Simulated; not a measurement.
Consider Rb in the bcc (W type) structure (space group Im-3m, No. 229).

```
Rb
1.0
   -2.87447     2.87447     2.87447
    2.87447    -2.87447     2.87447
    2.87447     2.87447    -2.87447
Rb
1
Direct
  0.00000   0.00000   0.00000
```

The other end (x = 1) is Na in the bcc (W type) structure (space group Im-3m, No. 229): 37.71 Å³/atom, gap zero.

Method: r2SCAN, without spin-orbit coupling, earlier PAW set.

For the base:

The volume per atom is 95.00 Å³ and the band gap is zero.

One thing is altered: a fraction x = 0.5 of the Rb sites is given to Na, ordered in a cell of 4 atoms (starting symmetry Imma) and fully relaxed.

Starting cell:

```
CELL_PARAMETERS angstrom
      0.00000     0.00000    -5.10082
     -5.10082     5.10082     0.00000
      7.65123     2.55041     2.55041
ATOMIC_POSITIONS crystal
  Na 0.00000 0.00000 0.00000
  Rb 0.50000 0.50000 0.00000
  Na 0.25000 0.75000 0.50000
  Rb 0.75000 0.25000 0.50000
```

### Question
What does the calculation give for the mixing energy, volume per atom and band gap after the change?

### Answer
The mixing energy amounts to +0.03 eV/atom (to 0.01 eV only: unlike meshes or grids); the volume per atom shrinks by 32.05 Å³, from 95.00 Å³ to 62.95 Å³; the band gap is still zero.

Each cell is one ordered arrangement of few atoms, which overstates ordering effects compared with a random alloy. Stability against distortions was not tested.
